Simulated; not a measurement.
Results of BLYP (plane waves, PAW) for cubic perovskite RbZnF3.

Numerical settings: plane-wave cutoff 520 eV, 8×8×8 k mesh, Fermi–Dirac smearing 0.01 eV, scalar-relativistic PAW data made under PBE.

Cell (relaxed at this level):

```yaml
crystal:
  lattice:
    - [4.22854, 0.00000, 0.00000]
    - [0.00000, 4.22854, 0.00000]
    - [0.00000, 0.00000, 4.22854]
  atoms:
    - { symbol: Rb, position: [0.00000, 0.00000, 0.00000] }
    - { symbol: Zn, position: [0.50000, 0.50000, 0.50000] }
    - { symbol: F, position: [0.50000, 0.00000, 0.50000] }
    - { symbol: F, position: [0.00000, 0.50000, 0.50000] }
    - { symbol: F, position: [0.50000, 0.50000, 0.00000] }
```

### Question
Give the computed bulk modulus B0, band gap, smallest direct gap on the k points sampled and pressure derivative B′ of the bulk modulus.

### Answer

- bulk modulus B0: 64.2 GPa
- band gap: 3.65 eV
- smallest direct gap on the k points sampled: 4.68 eV
- pressure derivative B′ of the bulk modulus: 4.8

Note: the volume lies 8 % above that of the published cell.

Spin–orbit coupling is not included.

Static lattice: no zero-point or thermal effects.
